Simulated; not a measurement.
Consider this model of molten Ni24Si24. The frame is taken from the liquid, at a set temperature of 2600 K (mean kinetic temperature of the stretch 2708 K), run with the CHGNet potential and a short-range wall. The volume is set by the preparation, not predicted. It is a model cell: composition and starting density were chosen by hand, and all elements were melted together. Levels lie close to the Fermi energy in this frame, and no moments were tried. The stretch lasted under a few ps.

```
CELL_PARAMETERS angstrom
      8.51230     0.00000     0.00000
      0.00000     8.51230     0.00000
      0.00000     0.00000     8.51230
ATOMIC_POSITIONS crystal
  Ni 0.58925 0.31106 0.49021
  Ni 0.84204 0.62858 0.16831
  Ni 0.60361 0.75845 0.51243
  Ni 0.01477 0.12361 0.58661
  Ni 0.89944 0.11358 0.82465
  Ni 0.90236 0.84001 0.70431
  Ni 0.46917 0.07088 0.75420
  Ni 0.32699 0.52551 0.05128
  Ni 0.41789 0.76870 0.74247
  Ni 0.14989 0.38226 0.51078
  Ni 0.27864 0.81937 0.44150
  Ni 0.06952 0.32174 0.12095
  Ni 0.59156 0.16063 0.21286
  Ni 0.13080 0.45669 0.78989
  Ni 0.05331 0.82066 0.22845
  Ni 0.30902 0.11450 0.45372
  Ni 0.88445 0.37804 0.89333
  Ni 0.41637 0.42299 0.83479
  Ni 0.28336 0.02174 0.95104
  Ni 0.21470 0.73945 0.91601
  Ni 0.68226 0.69321 0.81542
  Ni 0.18981 0.59822 0.34162
  Ni 0.69315 0.84574 0.01777
  Ni 0.63311 0.53322 0.34385
  Si 0.32725 0.24557 0.05001
  Si 0.10654 0.56539 0.10303
  Si 0.67660 0.92782 0.75187
  Si 0.45266 0.67745 0.29450
  Si 0.86829 0.64487 0.43032
  Si 0.49493 0.01553 0.51889
  Si 0.44420 0.83183 0.98842
  Si 0.88448 0.38913 0.59851
  Si 0.41471 0.39896 0.29975
  Si 0.07412 0.07601 0.34103
  Si 0.18663 0.64176 0.65382
  Si 0.66226 0.43521 0.74792
  Si 0.83209 0.35369 0.17253
  Si 0.85837 0.91750 0.38629
  Si 0.60690 0.89212 0.26689
  Si 0.27827 0.23621 0.67051
  Si 0.28545 0.97310 0.19623
  Si 0.90934 0.68764 0.93580
  Si 0.65443 0.18939 0.93119
  Si 0.19294 0.93346 0.67879
  Si 0.81245 0.19326 0.43459
  Si 0.62109 0.56887 0.05906
  Si 0.06480 0.90743 0.98474
  Si 0.50283 0.53378 0.57456
```

These are PBE, scalar-relativistic without spin-orbit coupling (plane waves to 420 eV, PAW) values and carry that method's errors. Sampling: one k-point at (1/4, 1/4, 1/4); Fermi-Dirac width 0.1 eV; no spin polarisation. One k-point is coarse where levels lie close to the Fermi energy, as here: forces can move by some tenths of an eV/Å on a denser mesh.

What static pressure (without the ions' kinetic part) does the frame have on this sampling and cutoff?

11.56 GPa

What forces act on the atoms?


| atom | Fx | Fy | Fz |
|---|---|---|---|
| Ni1 | -0.68 | -2.61 | 1.18 |
| Ni2 | 0.61 | -0.53 | 1.23 |
| Ni3 | 0.99 | 1.98 | 0.10 |
| Ni4 | 1.00 | 0.06 | 0.19 |
| Ni5 | -0.44 | -1.38 | 1.68 |
| Ni6 | 2.29 | -0.06 | -1.11 |
| Ni7 | -0.48 | 1.87 | 1.62 |
| Ni8 | 3.77 | -0.59 | 1.68 |
| Ni9 | 0.03 | -0.08 | -2.43 |
| Ni10 | -0.22 | -0.06 | -0.45 |
| Ni11 | 0.67 | 1.70 | 1.30 |
| Ni12 | 1.56 | -1.93 | -0.23 |
| Ni13 | -0.14 | 0.75 | -0.11 |
| Ni14 | -0.41 | -1.99 | 1.99 |
| Ni15 | -0.47 | 0.33 | 0.78 |
| Ni16 | -4.36 | 2.88 | -2.77 |
| Ni17 | -1.13 | 0.63 | 0.36 |
| Ni18 | 0.66 | -1.26 | -1.77 |
| Ni19 | -0.44 | 0.77 | -2.07 |
| Ni20 | -0.32 | -2.48 | -1.30 |
| Ni21 | -0.76 | -3.87 | -1.83 |
| Ni22 | 0.29 | -1.74 | -0.16 |
| Ni23 | 1.51 | 1.88 | 2.42 |
| Ni24 | 3.41 | -1.52 | -1.34 |
| Si25 | 1.29 | 1.65 | 0.12 |
| Si26 | -4.07 | 1.74 | 0.04 |
| Si27 | 0.04 | 2.49 | -0.47 |
| Si28 | -3.76 | 1.70 | -1.08 |
| Si29 | 0.95 | -0.81 | 1.63 |
| Si30 | 5.57 | -3.33 | -0.70 |
| Si31 | 1.26 | -1.21 | 1.13 |
| Si32 | 1.85 | 0.82 | 0.68 |
| Si33 | -1.75 | -1.83 | 0.02 |
| Si34 | 0.23 | 1.09 | -1.67 |
| Si35 | 0.48 | 1.34 | -2.79 |
| Si36 | 1.60 | -1.54 | 2.02 |
| Si37 | -2.25 | -0.65 | 0.49 |
| Si38 | -0.52 | -0.23 | 1.01 |
| Si39 | 0.43 | 1.62 | -0.37 |
| Si40 | -0.46 | 1.24 | 2.38 |
| Si41 | 0.53 | -0.57 | 2.03 |
| Si42 | 0.98 | -0.77 | -2.17 |
| Si43 | 0.43 | -0.03 | 0.74 |
| Si44 | -0.44 | 0.25 | 0.23 |
| Si45 | -1.00 | -0.91 | -2.10 |
| Si46 | -1.49 | -0.26 | -0.96 |
| Si47 | -4.08 | 3.63 | 0.16 |
| Si48 | -2.73 | 1.84 | 0.66 |
(forces in eV/Å)
